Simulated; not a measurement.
The parent structure is BeSe in the zinc blende structure (space group F-43m, No. 216; a = 5.129 Å).

Structures relaxed with the program, PBEsol, PAW, cutoff 420 eV, no spin-orbit coupling.

Base:

Simulated powder pattern, Cu Kα1, λ = 1.54056 Å (kinematic, ideal powder, no thermal factors, no anomalous dispersion; the 10 strongest lines at most, above 2 %, up to 2θ = 90°):

```
2θ (°)  I/Imax (%)    hkl
------  ----------  -----
30.16          100  (111)
34.96           42  (200)
50.27           40  (220)
59.75           41  (311)
62.70           10  (222)
73.85          6.4  (400)
81.78           17  (331)
84.39           13  (420)
```

Perturbation: Te takes the place of Se on all its sites, then cell and atoms are relaxed.

### Question
How do the reflections move or split?

### Answer

Simulated powder pattern, Cu Kα1, λ = 1.54056 Å (kinematic, ideal powder, no thermal factors, no anomalous dispersion; the 10 strongest lines at most, above 2 %, up to 2θ = 90°):

```
2θ (°)  I/Imax (%)    hkl
------  ----------  -----
27.54          100  (111)
31.91           46  (200)
45.75           40  (220)
54.24           44  (311)
56.86           12  (222)
66.70          6.5  (400)
73.61           18  (331)
75.86           15  (420)
84.65           14  (422)
```

The indices refer to each structure's own conventional cell; one index is shown for lines that coincide.

Whether these cells are dynamically stable was not tested.
